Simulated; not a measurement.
Base system: NaF in the rock salt structure (space group Fm-3m, No. 225; a = 4.7016 Å). Axes: x, y, z lie along the cube axes.

Calculations: PBE, PAW, 420 eV (no spin-orbit coupling).

Free-standing slabs (2 atom(s) a layer) normal to the z axis with 15 Å of vacuum; in-plane cell held at bulk.

One change was made to it. Results:

```csv
quantity,base,after
band gap,6.09 eV,5.15 eV
gap character,–,"indirect, M → Γ"
```

Q: Name the change that was made.
A. 2 layers
B. 5 layers
C. 1 layer
D. 3 layers
E. 6 layers

A: C, 1 layer. For comparison, the band gap in the other runs: 5 layers gives 5.65 eV; 2 layers gives 5.49 eV; 3 layers gives 5.57 eV; 6 layers gives 5.67 eV.

No phonon test of stability was made. k-point labels follow each cell's own Brillouin zone.
